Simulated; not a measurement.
**Hypothetical fluorite ZrS2, pressure series**

Consider ZrS₂ in the fluorite structure (space group Fm-3m, No. 225; a = 6.189 Å; a hypothetical phase, not in the database extracts checked).

Cell and atoms are relaxed at each pressure.

All numbers come from PBEsol/PAW, without spin-orbit coupling.

Notes on the quantities. enthalpy: H = E + PV relative to the base's energy.

| case | enthalpy | shortest interatomic distance |
|---|---|---|
| base | – | 2.680 Å |
| pressure −2 GPa | -0.25 eV/atom | 2.696 Å |
| pressure −1 GPa | -0.12 eV/atom | 2.688 Å |
| pressure 3 GPa | +0.37 eV/atom | 2.657 Å |
| pressure 7 GPa | +0.84 eV/atom | 2.630 Å |
| pressure 15 GPa | +1.75 eV/atom | 2.585 Å |
| pressure 30 GPa | +3.34 eV/atom | 2.518 Å |
| pressure 50 GPa | +5.30 eV/atom | 2.451 Å |
| pressure 75 GPa | +7.57 eV/atom | 2.387 Å |
| pressure 100 GPa | +9.67 eV/atom | 2.336 Å |

Load acts through the strain it causes; cell and atoms are relaxed under it. Stability against distortions was not tested. No other phases were tried under pressure. All final runs are without spin polarisation.
